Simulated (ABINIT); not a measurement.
Input and output of a zone-centre phonon calculation for AlB2 (P6/mmm, 3 atoms in the cell) (ABINIT).

Level of theory: PBEsol, norm-conserving pseudopotentials (PseudoDojo nc-sr-04 PBEsol standard) (plane waves; ABINIT 10.0.3).

Input as run:

```
# AlB2, PseudoDojo nc-sr-04 PBEsol standard
pp_dirpath "./"
pseudos "Al.upf, B.upf"
acell 3*1.0 Angstrom
rprim
         1.5004849261   -2.5989161280    0.0000000000
         1.5004849261    2.5989161280    0.0000000000
         0.0000000000    0.0000000000    3.2502200000
natom 3
ntypat 2
znucl 13 5
typat 1 2 2
xcart
         0.0000000000    0.0000000000    0.0000000000
         2.8355055645    1.6370799009    3.0710128224
         2.8355055645   -1.6370799009    3.0710128224
ecut 38
ixc -116133
occopt 7
tsmear 0.00367493
nband 10
kptopt 1
ngkpt 15 15 12
nshiftk 1
shiftk 0 0 0
istwfk *1
nstep 60
tolvrs1 1.0e-16
ndtset 2
prtwf1 1
getwfk2 1
kptopt2 2
nqpt2 1
qpt2 0 0 0
tolvrs2 1.0e-09
rfphon2 1
asr 0
prtvol 1
enunit 2
```

The program printed (abridged):

```
 DATASET    1 : space group P6/m m m (#191); Bravais hP (primitive hexag.)

 DATASET    2 : space group P6/m m m (#191); Bravais hP (primitive hexag.)

 -outvars: echo values of preprocessed input variables --------
            acell      1.8897261329E+00  1.8897261329E+00  1.8897261329E+00 Bohr
              asr           0
             ecut      3.80000000E+01 Hartree
           enunit           2
           getwfk1          0
           getwfk2          1
              ixc     -116133
           jdtset        1    2
           kptopt1          1
           kptopt2          2
         kptrlatt       15    0    0      0   15    0      0    0   12
          kptrlen      7.37043081E+01
            natom           3
            nband1         10
            nband2         10
           nbdbuf1          0
           nbdbuf2          2
           ndtset           2
            ngfft          32      32      36
             nkpt1        189
             nkpt2       1351
             nqpt1          0
             nqpt2          1
            nstep          60
             nsym          24
           ntypat           2
[... 479091 characters left out ...]
 0.000000  0.000000
                       2.000000  2.000000  2.000000  2.000000  0.000000  0.000000
                       0.000000  0.000000  0.000000  0.000000
   [... 1726 lines left out ...]
           occopt           7
        optdriver1          0
        optdriver2          1
           rfphon1          0
           rfphon2          1
            rprim      1.5004849261E+00 -2.5989161280E+00  0.0000000000E+00
                       1.5004849261E+00  2.5989161280E+00  0.0000000000E+00
                       0.0000000000E+00  0.0000000000E+00  3.2502200000E+00
          spgroup         191
           tolvrs1     1.00000000E-16
           tolvrs2     1.00000000E-09
           tsmear      3.67493000E-03 Hartree
            typat      1  2  2
             xred      0.0000000000E+00  0.0000000000E+00  0.0000000000E+00
                       3.3333333333E-01  6.6666666667E-01  5.0000000000E-01
                       6.6666666667E-01  3.3333333333E-01  5.0000000000E-01
            znucl       13.00000    5.00000
```

The run converged in 10 iterations. 

Summary of the result:
```
Item                                                                                                              Result
-----------------------------------------------------------------------------  -----------------------------------------
Free energy E − TS                                                                                            -223.16 eV
Fermi level (on the code's own zero)                                                                            10.80 eV
Pressure                                                                                                        0.36 GPa
Zone-centre frequencies (cm⁻¹; negative means imaginary; no sum rule applied)  -10, -10, 2, 307, 307, 437, 505, 988, 988
```

The starting cell has typed, rounded lattice constants, without a prior relaxation at this level. Its lattice was rescaled by up to half a per cent.

Cost on one core of a shared machine: roughly 8 min.
